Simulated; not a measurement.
# Br on the 1x1 (0001) surface of corundum (cut with top plane Al), one in a 1x1 cell, started at the site 'hollow Al-O-O-O over O at depth 2.3 Å #2'

Host crystal: corundum, with a band gap (PBE, scalar-relativistic without spin-orbit coupling).

Method: PBE (plane waves to 420 eV, PAW).

Set-up: 21 atoms, 6.7 Å thick at the start under the adsorbate (thin: gaps and levels are the slab's own); mesh 6x6x1; 0.01 eV smearing; dipole correction on; 9 atoms held, the rest relaxed; no symmetry held; spin-polarised, ending with about 1.0 μB a cell, a value that depends on the mesh; orders that need a larger cell were not tried, no spin-orbit, no U, no dispersion correction. The slab shows no gap over 0.04 eV on its mesh. At the end it is bonded to Al. In PBE it is, or lies within 0.03 eV of, the lowest of the starts that converged.

| Item | Value |
|---|---|
| adsorption energy against ½ Br2(g) | -0.013 eV |
| work function of the top face | 7.46 eV |
| change of the step from the bottom to the top vacuum level, against the clean slab | 1.16 eV |
| energy released by relaxation | 1.64 eV |
| height of the binding atom over the mean of the host atoms within 0.3 Å of the top one | 2.337 Å |
| nearest host atoms of the binding atom | Al at 2.34 Å, O at 3.41 Å, O at 3.41 Å |
| largest move of a host atom | 0.52 Å |
| caution | the clean host was not checked against rearrangement in a larger or rattled cell |
| note | in the relaxation the adsorbate left its starting site by 1.6 Å |
| cost | roughly 40 core-minutes |

A negative adsorption energy means that the adsorbate is more stable on the surface than in its reference.
